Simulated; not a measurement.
**A computed series for KBr: response to strain**

Start from KBr in the rock salt structure (space group Fm-3m, No. 225; a = 6.549 Å). Axes: x, y, z lie along the cube axes.

Strains are applied to the cell and any free atomic positions relax; under biaxial strain the out-of-plane vector relaxes too.

Calculations: PBEsol, spin-orbit coupling left out.

```csv
"biaxial strain, plane normal [111], relaxed out of plane (%)",out-of-plane strain (%)
-2.5,2.70
-2.08,2.26
-1.67,1.83
-1.25,?
-0.83,0.94
-0.42,0.50
0,0.00
```

Task: Fit ε⊥ = −νε + γε² (strains in %) to the rows shown and predict the withheld row.

Result: Least squares on the printed values gives ν = 1.16 (the biaxial Poisson response) and γ = -0.032 (largest residual 0.02 %); this predicts 1.39 %, and the run gives 1.39 %, in agreement.

Stability against distortions was not tested.
